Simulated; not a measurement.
Phonon-limited electron mobility of Ge (Fd-3m) in cm²/(V·s), LDA, finite-displacement electron-phonon coupling, linearised Boltzmann equation run with an electronic-structure code. Condition of this run: hydrostatic pressure 2 GPa (the target of the relaxation). Geometry: relaxed with this functional, without spin-orbit coupling.

```
Condition     μ
---------  ----
250 K      7400
300 K       [?]
350 K      4200
400 K      3300
500 K       [?]
600 K      1560
```

Problem. Complete the blanks.

Solution. 
- 300 K, μ: 5400
- 500 K, μ: 2200

Problem. What exponent p of μ ∝ T^−p fits 200 to 400 K (along x)?

Solution. p ≈ 1.7; acoustic deformation-potential scattering alone gives 1.5.

Scattering by harmonic phonons alone: no impurities, screening or carrier-carrier scattering, bands fixed at 0 K. From a coarser fine mesh the values given move by up to 7 %. The mesh was bound by memory.
